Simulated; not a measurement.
Step 2 of the relaxation of F on the O site in wurtzite ZnO, charge +1: positions (Å) and forces (eV/Å). Calculation: PBE, PAW (plane waves to 420 eV). 2×2×2 shifted k-points, no spin polarisation. The relaxation began from host sites, with small random moves. Other starts of this defect can end lower.

```
96
Lattice="9.8385 0.0000 0.0000 0.0000 11.3605 0.0000 0.0000 0.0000 10.5876" Properties=species:S:1:pos:R:3:forces:R:3 pbc="T T T"
Zn    -0.0158     1.8997     5.2765    0.1351   -0.0379    0.6031
Zn    -0.0154     3.7992     2.6590   -0.0621    1.9120    0.7110
Zn     1.7063     0.9332     2.6334    1.1409   -0.7156    0.6846
Zn     1.6489     4.7333     5.2952    0.0038   -0.0175   -0.0238
F      0.0090     1.9331     2.0152   -0.1131   -0.4398   -0.1362
O     -0.0340     3.7718     4.6719    0.2726    0.0751   -0.6267
O      1.6087     0.9790     4.6392    0.1301   -0.1813   -0.4012
O      1.6331     4.6918     2.0087   -0.4164    0.0128   -0.1204
Zn     0.0326     1.9181    10.5248   -0.4384   -0.3403   -1.4509
Zn    -0.0031     3.7939     7.9324   -0.0355   -0.0143   -0.1382
Zn     1.6455     0.9405     7.9372   -0.0446    0.0400   -0.2103
Zn     1.6150     4.7382    10.5693    0.2978    0.1277   -0.0558
O     -0.0052     1.8950     7.3161    0.0533    0.0141   -0.1127
O     -0.0192     3.7702     9.9612    0.0461    0.1211    0.1671
O      1.6261     0.9695     9.9472   -0.0421   -0.2531    0.3487
O      1.6388     4.7359     7.2946   -0.0792   -0.0638    0.0255
Zn    -0.0030     7.5703     5.2808   -0.0004    0.0440    0.0850
Zn     0.0264     9.4309     2.6211   -0.1146    0.0397    0.3064
Zn     1.6417     6.6317     2.6443    0.0186   -0.0449   -0.0332
Zn     1.6326    10.4053     5.2906   -0.0205    0.0686   -0.0092
O     -0.0042     7.5643     1.9966    0.0389   -0.1745   -0.0535
O     -0.0031     9.4655     4.6421    0.0196    0.0019   -0.0993
O      1.6372     6.6217     4.6387   -0.0462   -0.0776   -0.0057
O      1.6190    10.4322     2.0167    0.0380    0.2045   -0.3584
Zn    -0.0049     7.5751    10.5768   -0.0097   -0.0122   -0.1027
Zn    -0.0065     9.4645     7.9281   -0.0169   -0.0219   -0.0779
Zn     1.6418     6.6310     7.9224   -0.0142    0.0614    0.0101
Zn     1.6213    10.3700    10.5405    0.2240    0.2311    0.1786
O     -0.0058     7.5729     7.2923    0.0766    0.0160   -0.0651
O     -0.0020     9.4695     9.9290   -0.2669    0.0121    0.1255
O      1.6382     6.6304     9.9332   -0.0663   -0.1081    0.0940
O      1.6371    10.4138     7.2958    0.0009    0.0642   -0.0186
Zn     3.2799     1.8903     5.2884    0.0219    0.0727    0.0369
Zn     3.2963     3.8339     2.6150    0.0866   -0.3845    0.2917
Zn     4.9164     0.9512     2.6380    0.1118   -0.1090   -0.0008
Zn     4.9101     4.7411     5.2799    0.0050    0.0013    0.1076
O      3.2933     1.8790     1.9732   -0.4173    0.3387    0.1310
O      3.2799     3.7835     4.6444   -0.0987   -0.0240   -0.1613
O      4.9154     0.9462     4.6342    0.0704    0.0247    0.0381
O      4.9115     4.7419     1.9931    0.2620   -0.0157   -0.0187
Zn     3.2721     1.9236    10.5620    0.3229   -0.2184   -0.1070
Zn     3.2797     3.7906     7.9342    0.0540   -0.0245   -0.1036
Zn     4.9155     0.9461     7.9239    0.0419   -0.0611    0.0739
Zn     4.9235     4.7339    10.5685    0.0235    0.0687   -0.0025
O      3.2810     1.8877     7.2946   -0.1039    0.0509   -0.0275
O      3.2818     3.7901     9.9323   -0.2233    0.1502    0.0996
O      4.9197     0.9418     9.9367   -0.1467    0.0856   -0.0067
O      4.9152     4.7359     7.2913    0.0144   -0.0535   -0.0533
Zn     3.2737     7.5707     5.2806    0.0573    0.0407    0.0427
Zn     3.2777     9.4655     2.6369    0.0839    0.0268    0.0386
Zn     4.9205     6.6343     2.6282   -0.0424    0.0063    0.0934
Zn     4.9182    10.4089     5.2853   -0.0070    0.0060   -0.0218
O      3.2732     7.5801     1.9936   -0.0710   -0.0479    0.0249
O      3.2709     9.4722     4.6419   -0.0027    0.0111   -0.0404
O      4.9144     6.6264     4.6422    0.0263    0.0561   -0.0843
O      4.9185    10.4185     1.9915    0.0112   -0.0208    0.0737
Zn     3.2786     7.5746    10.5766    0.0352   -0.0072   -0.0751
Zn     3.2821     9.4628     7.9190    0.0389    0.0244    0.0149
Zn     4.9195     6.6234     7.9303   -0.0123    0.0524   -0.0274
Zn     4.9202    10.4108    10.5744   -0.0344    0.0709   -0.0386
O      3.2764     7.5788     7.2869    0.0163   -0.0692   -0.0261
O      3.2827     9.4709     9.9319   -0.0943   -0.0023    0.0383
O      4.9147     6.6293     9.9362    0.0034   -0.0030    0.0387
O      4.9206    10.4138     7.2812   -0.0315    0.0148    0.0353
Zn     6.5532     1.9007     5.2937   -0.0281   -0.0719    0.0426
Zn     6.5768     3.8062     2.6722   -0.4357   -0.0991   -0.1552
Zn     8.1550     0.8987     2.6359   -1.3490   -0.5827    0.5560
Zn     8.1971     4.7422     5.2968   -0.2117    0.0793    0.1440
O      6.5455     1.9141     1.9763    0.6129   -0.1530    0.1984
O      6.5552     3.7867     4.6487    0.0753   -0.0116    0.0543
O      8.2326     0.9378     4.6560   -0.3372    0.1789   -0.6776
O      8.1705     4.7366     1.9722    0.5689   -0.3284    0.4666
Zn     6.5563     1.9084    10.5362   -0.3468    0.0889    0.1406
Zn     6.5617     3.7922     7.9291   -0.0743    0.0101   -0.0083
Zn     8.1960     0.9423     7.9429   -0.0165    0.0129   -0.1543
Zn     8.2035     4.7650    10.6073   -0.3394   -0.0959   -0.5430
O      6.5589     1.8918     7.2971    0.0503    0.0072   -0.0781
O      6.5515     3.7885     9.9307    0.1967    0.1719    0.0645
O      8.1684     0.9642     9.9515    0.7345    0.0084    0.3486
O      8.1957     4.7404     7.2986    0.0939   -0.0672   -0.0080
Zn     6.5571     7.5781     5.2768   -0.0331   -0.0397    0.1148
Zn     6.5462     9.4595     2.6370   -0.0112   -0.0206    0.0409
Zn     8.1905     6.6275     2.6395   -0.0200    0.1506    0.1069
Zn     8.2016    10.4176     5.2848    0.0178   -0.2401    0.1572
O      6.5575     7.5711     1.9945    0.0724    0.0472   -0.0215
O      6.5649     9.4713     4.6422    0.0019    0.0436   -0.0903
O      8.1982     6.6209     4.6471   -0.0116    0.0016   -0.1275
O      8.2302    10.3928     1.9771   -0.0614    0.4283    0.3211
Zn     6.5530     7.5789    10.5690   -0.0126   -0.0353   -0.0277
Zn     6.5531     9.4640     7.9217    0.0292    0.0068    0.0228
Zn     8.2015     6.6322     7.9299   -0.0806    0.0305   -0.0300
Zn     8.1703    10.4275    10.5966    0.1041   -0.1990   -0.4386
O      6.5573     7.5742     7.2928    0.0097   -0.0140   -0.0796
O      6.5548     9.4679     9.9355    0.0704    0.0275    0.0087
O      8.1955     6.6256     9.9326    0.0470    0.0596    0.0960
O      8.1987    10.4202     7.2987   -0.0266    0.0001   -0.0684
```

The cell's energy here lies 0.69 eV above the relaxed end, reached after 5 steps.
